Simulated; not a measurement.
Input:

```yaml
crystal:
  lattice:
    - [4.62177, 0.00000, 0.00000]
    - [2.31088, 4.00257, 0.00000]
    - [2.31088, -1.33419, 3.65627]
  atoms:
    - { symbol: Ba, position: [0.00000, 0.00000, 0.00000] }
    - { symbol: S, position: [0.00000, 0.50000, 0.50000] }
```

No spin polarisation.

Computed with PBE/PAW, no SOC. k-mesh 9×9×9 (Γ-centred); smearing 0.05 eV (Fermi–Dirac).

Predict the gap character and pressure.


- Gap character: indirect, Γ → F
- Pressure (mean of the normal stresses, compression positive): -0.75 GPa

The cells carry an imposed strain or load. Stability against distortions was not tested. The cell was made from BaS in the rock salt structure (space group Fm-3m, No. 225) by this change: biaxial strain +1.67 %, plane normal [111], relaxed out of plane.
